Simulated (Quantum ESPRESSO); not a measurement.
Output of a Quantum ESPRESSO run (abridged):

```
     G-vector sticks info
     --------------------
     sticks:   dense  smooth     PW     G-vecs:    dense   smooth      PW
     Sum        2007    1611    471                70143    50111    7875

     bravais-lattice index     =           11
     lattice parameter (alat)  =      10.5906  a.u.
     unit-cell volume          =    1468.4044 (a.u.)^3
     number of atoms/cell      =           30
     number of atomic types    =            3
     number of electrons       =       108.00
     number of Kohn-Sham states=           58
     kinetic-energy cutoff     =      40.0000  Ry
     charge density cutoff     =     200.0000  Ry
     scf convergence threshold =      1.0E-09
     mixing beta               =       0.7000
     number of iterations used =            8  plain     mixing
     Exchange-correlation= SLA  PW   PSX  PSC
                           (   1   4  10   8   0   0   0)

     crystal axes: (cart. coord. in units of alat)
               a(1) = (   0.500000   0.874949   0.706435 )
               a(2) = (  -0.500000   0.874949   0.706435 )
               a(3) = (  -0.500000  -0.874949   0.706435 )

     reciprocal axes: (cart. coord. in units 2 pi/alat)
               b(1) = (  1.000000  0.000000  0.707779 )
               b(2) = ( -1.000000  0.571462  0.000000 )
               b(3) = (  0.000000 -0.571462  0.707779 )

     ./mg_pbesol_v1.4.uspp.F.UPF
     Pseudo is Ultrasoft, Zval = 10.0
     Using radial grid of  821 points,  7 beta functions with:
     Q(r) pseudized with  8 coefficients,  rinner =    1.200   1.200   1.200
                                                       1.200   1.200

     ./b_pbesol_v1.4.uspp.F.UPF
     Pseudo is Ultrasoft + core correction, Zval =  3.0
     Using radial grid of  781 points,  4 beta functions with:
     Q(r) pseudized with  8 coefficients,  rinner =    1.100   1.100   1.100

     ./c_pbesol_v1.2.uspp.F.UPF
     Pseudo is Ultrasoft + core correction, Zval =  4.0
     Using radial grid of  721 points,  4 beta functions with:
     Q(r) pseudized with  8 coefficients,  rinner =    1.100   1.100   1.100

     atomic species   valence    mass     pseudopotential
     Mg               10.00    24.30500     Mg( 1.00)
     B                 3.00    10.81000     B ( 1.00)
     C                 4.00    12.01100     C ( 1.00)

      8 Sym. Ops., with inversion, found ( 4 have fractional translation)

   Cartesian axes

     site n.     atom                  positions (alat units)
         1        Mg     tau(   1) = (  -0.5000000  -0.4374744  -0.1938741  )
         2        Mg     tau(   2) = (   0.0000000  -0.4374744   0.9003093  )
         3        B      tau(   3) = (  -0.2603600  -1.0236200  -0.0734127  )
         4        B      tau(   4) = (  -0.2396400   0.1486713   0.7798480  )
         5        B      tau(   5) = (  -0.2396400  -0.7262774   0.6330225  )
         6        B      tau(   6) = (  -0.2603600  -0.1486713   0.0734127  )
   [... 19 lines left out ...]
        26        B      tau(  26) = (   0.0000000  -1.4575420   0.0292605  )
        27        C      tau(  27) = (   0.0000000  -0.5916928   0.5240760  )
        28        C      tau(  28) = (  -0.5000000  -0.2832559   0.1823592  )
        29        C      tau(  29) = (  -0.0000000  -0.2832559   0.5240760  )
        30        C      tau(  30) = (  -0.5000000  -0.5916928   0.1823592  )

     number of k points=    46
                       cart. coord. in units 2pi/alat
        k(    1) = (   0.0000000   0.0000000   0.0000000), wk =   0.0092593
        k(    2) = (   0.0000000  -0.0952437   0.1179632), wk =   0.0370370
        k(    3) = (   0.0000000  -0.1904874   0.2359263), wk =   0.0370370
   [... 43 lines left out ...]

     Dense  grid:    70143 G-vectors     FFT dimensions: (  60,  60,  60)

     Smooth grid:    50111 G-vectors     FFT dimensions: (  54,  54,  54)

     Initial potential from superposition of free atoms

     starting charge     107.3926, renormalised to     108.0000

     Self-consistent Calculation

     iteration #  1     ecut=    40.00 Ry     beta= 0.70
     Davidson diagonalization with overlap
     ethr =  1.00E-02,  avg # of iterations =  2.0

     total energy              =    -448.54338325 Ry
     estimated scf accuracy    <       2.29603326 Ry

     iteration #  2     ecut=    40.00 Ry     beta= 0.70
     Davidson diagonalization with overlap
     ethr =  2.13E-03,  avg # of iterations =  2.5

     total energy              =    -448.95796766 Ry
     estimated scf accuracy    <       0.52784707 Ry

     iteration #  3     ecut=    40.00 Ry     beta= 0.70
     Davidson diagonalization with overlap
     ethr =  4.89E-04,  avg # of iterations =  2.5

     total energy              =    -449.09199340 Ry
     estimated scf accuracy    <       0.08555876 Ry

   [... 6 blocks of this kind left out ...]

     iteration # 10     ecut=    40.00 Ry     beta= 0.70
     Davidson diagonalization with overlap
     ethr =  3.55E-11,  avg # of iterations =  3.1

     total energy              =    -449.11205987 Ry
     estimated scf accuracy    <       0.00000001 Ry

     iteration # 11     ecut=    40.00 Ry     beta= 0.70
     Davidson diagonalization with overlap
     ethr =  1.32E-11,  avg # of iterations =  2.0

     End of self-consistent calculation

          k = 0.0000 0.0000 0.0000 (  6247 PWs)   bands (ev):

   -66.2572 -66.2566 -33.2418 -33.2343 -33.2119 -33.2108 -33.2096 -33.2071
    -6.4018  -4.9127  -3.4437  -3.3639  -3.2606  -1.9252  -1.7684  -1.6043
    -1.5498  -1.0349  -0.5066   0.2052   0.3499   0.4288   1.0369   1.1750
     2.1427   3.1913   3.5767   3.5831   4.1361   4.4936   4.6343   4.7458
     5.0119   5.0579   5.3410   5.3477   5.7154   5.8624   6.1078   6.1186
     6.3069   6.3263   6.6077   6.7452   6.8013   6.9166   6.9843   7.0065
     7.8784   7.9209   8.1738   8.9421   9.0091   9.0899  11.6336  12.1096
    12.4471  13.3977

          k = 0.0000-0.0952 0.1180 (  6276 PWs)   bands (ev):

   -66.2572 -66.2566 -33.2418 -33.2343 -33.2119 -33.2108 -33.2096 -33.2071
    -6.3348  -5.0651  -3.5903  -3.4114  -2.9988  -1.8980  -1.7558  -1.7028
    -1.4153  -1.1636  -0.6689   0.5458   0.5839   0.7240   0.9846   1.1865
     1.9309   3.2293   3.3176   3.6644   3.9494   4.0274   4.0849   4.5216
     4.9016   5.0206   5.3202   5.4961   5.9481   6.1301   6.1399   6.2026
     6.3846   6.5325   6.5918   6.8038   6.8462   6.9961   6.9974   7.4104
     7.6321   8.1122   8.3473   8.8736   8.9168   8.9480  11.7466  12.0543
    12.6933  13.3228

   [... 44 blocks of this kind left out ...]

     highest occupied, lowest unoccupied level (ev):     9.2645   11.3364

!    total energy              =    -449.11205987 Ry
     estimated scf accuracy    <          2.3E-10 Ry

     The total energy is the sum of the following terms:
     one-electron contribution =    -117.48992707 Ry
     hartree contribution      =     112.38129478 Ry
     xc contribution           =    -119.78587920 Ry
     ewald contribution        =    -324.21754839 Ry

     convergence has been achieved in  11 iterations

     Forces acting on atoms (cartesian axes, Ry/au):

     atom    1 type  1   force =    -0.00000000    0.00000000   -0.00333277
     atom    2 type  1   force =     0.00000000   -0.00000000    0.00333277
     atom    3 type  2   force =    -0.00314558   -0.00032091   -0.00167925
     atom    4 type  2   force =     0.00314558    0.00032091    0.00167925
     atom    5 type  2   force =     0.00314558    0.00032091   -0.00167925
     atom    6 type  2   force =    -0.00314558   -0.00032091    0.00167925
   [... 19 lines left out ...]
     atom   26 type  2   force =     0.00000000   -0.00451152   -0.00081013
     atom   27 type  3   force =     0.00000000    0.00779940   -0.00063357
     atom   28 type  3   force =     0.00000000   -0.00779940    0.00063357
     atom   29 type  3   force =     0.00000000   -0.00779940   -0.00063357
     atom   30 type  3   force =    -0.00000000    0.00779940    0.00063357

     Total force =     0.022844     Total SCF correction =     0.000021

          total   stress  (Ry/bohr**3)                   (kbar)     P=      -14.13
  -0.00009695  -0.00000000   0.00000000          -14.26       -0.00        0.00
  -0.00000000  -0.00012709  -0.00000000           -0.00      -18.70       -0.00
   0.00000000  -0.00000000  -0.00006417            0.00       -0.00       -9.44

   JOB DONE.
```

Write an input that gives this output.

Other spellings and defaults could give the same log, and not every line can be read from it. The input that was run (DFT, PBEsol, plane waves, GBRV 1.5 ultrasoft (PBESOL) pseudopotentials):

```fortran
&CONTROL
    calculation = 'scf',
    prefix = 'mg(b6c)2',
    outdir = './work',
    pseudo_dir = './',
    tprnfor = .true.,
    tstress = .true.,
/
&SYSTEM
    ibrav = 11,
    celldm(1) = 10.5905921202,
    celldm(2) = 1.749897400211,
    celldm(3) = 1.412870474457,
    nat = 30,
    ntyp = 3,
    ecutwfc = 40,
    ecutrho = 200,
    occupations = 'fixed',
    nbnd = 58,
/
&ELECTRONS
    conv_thr = 1.0d-9,
/
ATOMIC_SPECIES
Mg    24.3050  mg_pbesol_v1.4.uspp.F.UPF
B     10.8100  b_pbesol_v1.4.uspp.F.UPF
C     12.0110  c_pbesol_v1.2.uspp.F.UPF
ATOMIC_POSITIONS {crystal}
Mg   -0.6372200000    0.2500000000    0.1127800000
Mg    0.6372200000   -0.2500000000    0.8872200000
B    -0.3123200000   -0.3246000000    0.5330000000
B     0.3123200000    0.3246000000    0.4670000000
B     0.2084000000   -0.1754000000    0.8630800000
B    -0.2084000000    0.1754000000    0.1369200000
B    -0.2084000000   -0.1546800000    0.4670000000
B     0.2084000000    0.1546800000    0.5330000000
B    -0.6876800000    0.6546800000    0.1369200000
B     0.6876800000   -0.6546800000    0.8630800000
B     0.1813900000   -0.4063400000    0.5877300000
B    -0.1813900000    0.4063400000    0.4122700000
B     0.1813900000   -0.0936600000    0.2750500000
B    -0.1813900000    0.0936600000    0.7249500000
B    -0.6780400000    0.9025500000    0.0964500000
B     0.6780400000   -0.9025500000    0.9035500000
B    -0.0010000000   -0.4025500000    0.7245100000
B     0.0010000000    0.4025500000    0.2754900000
B     0.0010000000   -0.2255100000    0.9035500000
B    -0.0010000000    0.2255100000    0.0964500000
B    -0.3219600000   -0.2744900000    0.2754900000
B     0.3219600000    0.2744900000    0.7245100000
B    -0.0207100000    0.6670700000    0.3122200000
B     0.0207100000   -0.6670700000    0.6877800000
B    -0.0207100000    0.8329300000    0.1463600000
B     0.0207100000   -0.8329300000    0.8536400000
C     0.3709300000   -0.3381300000    0.7090600000
C    -0.3709300000    0.3381300000    0.2909400000
C     0.3709300000   -0.1618700000    0.5328000000
C    -0.3709300000    0.1618700000    0.4672000000
K_POINTS {automatic}
6 6 6  0 0 0
```

The starting cell comes from a database of computed structures (which also holds hypothetical and non-ambient phases and stackings), without a prior relaxation at this level.
